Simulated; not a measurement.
Take TlCl in the CsCl type structure (space group Pm-3m, No. 221; a = 3.769 Å) as the base. Axes: x, y, z lie along the cube axes.

The values are results of PBEsol (PAW, no SOC), not measurements.

Before the change:

```
Item                Result
---------------  ---------
Pressure         -0.01 GPa
Volume per atom   26.77 Å³
Band gap           1.79 eV
```

One thing is altered: biaxial strain −2.50 %, plane normal [001], relaxed out of plane (Cartesian); in-plane vectors clamped, the third vector and the atoms free.

Problem. Predict the new pressure.

Solution. The pressure (mean of the normal stresses, compression positive) rises by 0.853 GPa to 0.85 GPa.

Problem. Estimate the effect on the volume per atom.

Solution. The volume per atom shrinks by 0.719 Å³ to 26.06 Å³.

Problem. What happens to the band gap?

Solution. The band gap falls by 0.256 eV to 1.54 eV.

Spin-orbit coupling, missing from the scalar runs, can matter with Tl. No phonon test of stability was made.
